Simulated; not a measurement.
System: O vacancy in theta Al2O3 (charge state +2). Computed with PBE, PAW (plane waves to 420 eV).

120-site cell at the relaxed PBE lattice, the Γ point alone, smearing 0.01 eV, spin-restricted, no finite-size correction. Static, classical nuclei. The host's phase is taken as given; its stability against other phases was not computed. The charge state is imposed; whether it is stable for some Fermi level was not computed. Forms of the defect that were not tried may lie lower. The start lies 0.060 eV above the lowest site run (PBE).

Barriers: single points on a 2×2×2 k-point mesh shifted by half a step at the bands' geometries (they differ from the bands' own by up to 0.05 eV, and are uncertain by about as much).

Relaxed starting cell (atoms counted from 1):

```xyz
119
Lattice="11.9338 0.0000 0.0000 0.0000 8.8227 0.0000 -2.7492 0.0000 11.0041" Properties=species:S:1:pos:R:3 pbc="T T T"
Al    -0.9003    -0.0018     4.9170
Al    -1.4059    -0.0021     9.9081
Al     0.0140     2.9210     4.3527
Al    -1.4060     2.9544     9.8024
Al     0.0139     5.8977     4.3528
Al    -1.4060     5.8641     9.8025
Al     4.6076     1.4576     1.1195
Al     3.2139     1.4660     6.6149
Al     4.6108     4.4094     1.1046
Al     3.2411     4.4092     6.6184
Al     4.6073     7.3612     1.1195
Al     3.2140     7.3523     6.6149
Al     1.4807     1.6179     1.5800
Al     0.0838     1.4837     7.2878
Al     1.4698     4.4092     1.7143
Al     0.0869     4.4092     7.1932
Al     1.4807     7.2006     1.5802
Al     0.0837     7.3347     7.2879
Al     3.3627    -0.0024     3.8125
Al     1.7624    -0.0021     9.2700
Al     3.1437     2.9398     3.7617
Al     1.7706     2.9437     9.2548
Al     3.1437     5.8783     3.7618
Al     1.7705     5.8750     9.2548
O      1.6883    -0.0021     0.6893
O      0.3104    -0.0022     6.1618
O      1.8161     2.9988     0.5100
O      0.3916     2.9166     6.0803
O      1.8162     5.8198     0.5101
O      0.3914     5.9019     6.0803
O      2.8233     1.4252     4.8618
O      1.4357     1.4698    10.4107
O      2.8114     4.4090     4.8879
O      1.4635     4.4093    10.3879
O      2.8233     7.3927     4.8619
O      1.4355     7.3488    10.4108
O     -0.0937    -0.0021     8.6728
O      1.3127     2.9120     3.0656
O     -0.0824     2.9394     8.5903
O      1.3127     5.9065     3.0656
O     -0.0824     5.8791     8.5904
O      3.2296     1.3851     2.3771
O      1.9182     1.4592     7.8803
O      3.2995     4.4095     2.3692
O      1.9221     4.4092     7.8599
O      3.2293     7.4338     2.3772
O      1.9181     7.3592     7.8803
O      5.5422    -0.0021     1.4464
O      4.1671    -0.0022     6.8875
O      5.5253     2.9292     1.4354
O      4.1752     2.9262     6.8815
O      5.5252     5.8896     1.4352
O      4.1753     5.8921     6.8814
O     -0.9586     1.4900     4.0196
O     -2.3375     1.4668     9.6003
O     -0.9192     4.4093     4.0564
O     -2.3558     4.4093     9.5446
O     -0.9585     7.3288     4.0199
O     -2.3376     7.3517     9.6008
Al     6.0083     1.4970     4.4016
Al     4.5531     1.4694     9.8789
Al     5.9420     4.4093     4.3641
Al     4.5577     4.4093     9.8574
Al     6.0085     7.3214     4.4018
Al     4.5531     7.3492     9.8790
Al    10.6258    -0.0021     1.1512
Al     9.1100    -0.0023     6.7516
Al    10.5915     2.9483     1.1119
Al     9.1900     2.9456     6.6074
Al    10.5917     5.8702     1.1121
Al     9.1900     5.8727     6.6075
Al     7.4184    -0.0020     1.7268
Al     6.0043    -0.0022     7.2740
Al     7.3975     2.9522     1.7172
Al     6.0411     2.9395     7.2440
Al     7.3975     5.8666     1.7172
Al     6.0411     5.8788     7.2442
Al     9.1152     1.5409     3.6669
Al     7.7077     1.4730     9.2933
Al     9.1296     4.4093     3.7500
Al     7.7219     4.4092     9.2428
Al     9.1153     7.2778     3.6669
Al     7.7076     7.3455     9.2935
O      7.7003     1.4728     0.6019
O      6.4060     1.4535     6.1185
O      7.6916     4.4094     0.5812
O      6.3510     4.4092     6.0879
O      7.7004     7.3460     0.6019
O      6.4062     7.3647     6.1187
O      9.0858    -0.0022     4.9273
O      7.4351    -0.0020    10.4454
O      8.8036     2.9402     4.8779
O      7.4202     2.9438    10.4060
O      8.8037     5.8784     4.8779
O      7.4202     5.8747    10.4062
O      7.2942     1.4571     3.1370
O      5.8675     1.4700     8.6315
O      7.2568     4.4093     3.1081
O      5.8764     4.4093     8.6098
O      7.2943     7.3614     3.1370
O      5.8675     7.3485     8.6316
O      9.2820    -0.0020     2.3675
O      7.8438    -0.0021     7.9541
O      9.2701     2.9539     2.3469
O      7.8924     2.9332     7.8790
O      9.2702     5.8647     2.3469
O      7.8924     5.8851     7.8791
O     11.5686     1.4846     1.4288
O     10.1275     1.4483     6.8949
O     11.5534     4.4092     1.3899
O     10.1475     4.4092     6.8895
O     11.5686     7.3339     1.4291
O     10.1272     7.3699     6.8956
O      5.1173    -0.0022     4.1046
O      3.6159    -0.0021     9.5887
O      5.0037     2.9217     4.0829
O      3.6201     2.9373     9.5717
O      5.0038     5.8969     4.0827
O      3.6201     5.8813     9.5717
```
Cell charge +2.

End state 1 differs by these moves (Å; atoms that move under 0.08 Å are left out):

```tsv
atom	element	Δx	Δy	Δz
1	Al	0.88	0.01	-0.56
7	Al	0.88	0.01	-0.56
13	Al	-0.26	-0.15	0.09
17	Al	-0.04	0.15	0.14
19	Al	-0.26	-0.15	0.09
21	Al	-0.04	0.15	0.14
25	O	0.08	0.04	-0.07
26	O	0.09	0.00	-0.09
27	O	-0.05	-0.10	0.11
29	O	-0.04	0.06	0.08
31	O	0.08	0.04	-0.07
32	O	0.09	0.00	-0.09
33	O	-0.04	0.06	0.08
35	O	-0.05	-0.10	0.11
38	O	0.04	-0.06	0.04
42	O	-1.87	-1.30	0.73
46	O	0.04	-0.06	0.04
60	Al	-0.11	-0.03	-0.07
61	Al	0.11	0.00	-0.15
64	Al	-0.08	0.02	-0.03
66	Al	-0.11	-0.03	-0.07
67	Al	0.11	0.00	-0.15
68	Al	-0.08	0.02	-0.03
72	Al	-0.01	-0.07	0.09
73	Al	0.06	-0.01	-0.08
74	Al	0.01	0.06	0.10
78	Al	-0.01	-0.07	0.09
79	Al	0.06	-0.01	-0.08
82	Al	0.01	0.06	0.10
84	O	-0.27	-0.01	-0.05
85	O	-0.07	0.01	-0.08
90	O	-0.27	-0.01	-0.05
91	O	-0.07	0.01	-0.08
97	O	0.06	0.00	-0.10
103	O	0.06	0.00	-0.10
108	O	-0.17	-0.02	-0.05
114	O	-0.17	-0.02	-0.05
```

Question: Predict the forward and backward barriers to end state 1 from PBE, PAW.

Answer: forward 1.65 eV, backward 1.65 eV; at the saddle point atom 42 has neighbours 2 Al at 1.70 Å. The saddle point's order was not checked, and it lies on a symmetry element of the cell, where a band can be held.
